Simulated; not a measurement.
Refining one setting for VPt₃ (P1, 4 atoms in the cell)

```xyz
4
Lattice="-1.9195 1.9195 3.8980 1.9195 -1.9195 3.8980 1.9195 1.9195 -3.8980" Properties=species:S:1:pos:R:3 pbc="T T T"
Pt     0.0167     1.9206     1.8130
Pt     1.8203    -0.0031     2.0532
Pt     0.0635     0.0024     3.9084
V      0.0190    -0.0004     0.0214
```
Moments meant for the start (each program seeds them in its own way; μB, in the order of the atoms Pt Pt Pt V): 0.0 0.0 0.0 2.0.

Method: LDA (PW92), default PAW files made with PBE (plane waves).

The starting cell comes from a database of published, mostly measured structures (it also holds non-ambient and calculated ones), without a prior relaxation at this level. Its atoms were displaced at random from the sites of space group no. 139. In the base run (run 8) the starting moments vanished: it ended non-magnetic, which need not be the lowest state. The program warned that a starting moment was not kept. In the base run, forces exceed 1 eV/Å. The program's pressure includes its estimate of the finite-basis (Pulay) stress.

Held fixed: basis.ecutwfc = 420 eV; hamiltonian.xc = lda; hamiltonian.pseudopotentials = {kind: paw} (the program's default PAW files); magnetization.spin_polarized = true; scf.occupations.method = cold; scf.occupations.width = 0.1 eV.

The magnetic state is not the same in all runs (site moments differ, or a search went on to a lower state), so steps between rows are not convergence errors alone.

The k-point grid (kpoints.mp_grid.grid) was refined from run 1 to run 9, over 1 1 1, 2 2 2, 3 3 3, 3 3 4, 4 4 5, 5 5 6, 5 5 7, 6 6 8, 7 7 8; energies are per atom, relative to the last run.

```tsv
run	ΔF (meV/atom)	pressure (GPa)	largest force (eV/Å)	size of the net moment (μB/atom)	k-points	iterations
1	653.9	10.55	3.289	0.75	1	19
2	177.7	-0.87	2.360	0.17	8	25
3	-5.7	-0.98	2.488	0.16	14	17
4	-1.86	-1.41	2.139	0.05	19	18
5	-4.3	-1.55	2.261	0.05	42	28
6	-2.1	-1.46	2.294	0.00	76	20
7	0.31	-1.42	2.337	0.00	88	30
8	-1.96	-1.53	2.332	0.00	148	27
9	0.00	-1.47	2.342	0.02	197	22
```

Keys are those of the program.
